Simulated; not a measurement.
Starting structure for Cu on the 1x1 (111) surface of fcc Pt, one in a 2x2 cell, started at the site 'bridge Pt-Pt (span 2.8 Å)'.

```xyz
17
Lattice="5.6144 0.0000 0.0000 -2.8072 4.8622 0.0000 0.0000 0.0000 26.0000" Properties=species:S:1:pos:R:3 pbc="T T T"
Pt     0.0000     1.6207     9.5649
Pt    -1.4036     4.0519     9.5649
Pt     2.8072     1.6207     9.5649
Pt     1.4036     4.0519     9.5649
Pt     1.4036     0.8104    11.8668
Pt     0.0000     3.2415    11.8668
Pt     4.2108     0.8104    11.8668
Pt     2.8072     3.2415    11.8668
Pt     0.0000     0.0000    14.1332
Pt    -1.4036     2.4311    14.1332
Pt     2.8072     0.0000    14.1332
Pt     1.4036     2.4311    14.1332
Pt     0.0000     1.6207    16.4351
Pt    -1.4036     4.0519    16.4351
Pt     2.8072     1.6207    16.4351
Pt     1.4036     4.0519    16.4351
Cu     0.7018     0.4052    18.7951
```

Level of theory: PBE (plane waves to 420 eV, PAW).

Slab: 17 atoms, 6.9 Å thick at the start under the adsorbate (thin: gaps and levels are the slab's own); k 6x6x1, smearing 0.1 eV, dipole-corrected; 8 atoms held, the rest relaxed; symmetry of the start imposed; no spin, no spin-orbit, no U, no dispersion correction. Held atoms (counted from 1): 1, 2, 3, 4, 5, 6, 7, 8.

Problem. Which atoms move most when this structure relaxes, how far, and what energy is gained?

Solution. the energy falls by 0.65 eV. At the end it is bonded to 3 Pt. In PBE it is, or lies within 0.03 eV of, the lowest of the starts that converged. Moves over a fifth of the largest (Å, atoms counted from 1):

```json
[
 {"atom": "Cu17", "Δx": "0.67", "Δy": "0.39", "Δz": "-0.46"}
]
```

Path of the relaxation:

```json
[
 {"step": "1", "E − E_final (eV)": "0.646", "largest force component (eV/Å)": "1.816"},
 {"step": "2", "E − E_final (eV)": "0.295", "largest force component (eV/Å)": "1.088"},
 {"step": "3", "E − E_final (eV)": "0.197", "largest force component (eV/Å)": "0.355"},
 {"step": "4", "E − E_final (eV)": "0.152", "largest force component (eV/Å)": "0.278"},
 {"step": "5", "E − E_final (eV)": "0.096", "largest force component (eV/Å)": "0.311"},
 {"step": "6", "E − E_final (eV)": "0.034", "largest force component (eV/Å)": "0.237"},
 {"step": "7", "E − E_final (eV)": "0.000", "largest force component (eV/Å)": "0.015"},
 {"step": "8", "E − E_final (eV)": "0.000", "largest force component (eV/Å)": "0.015"}
]
```
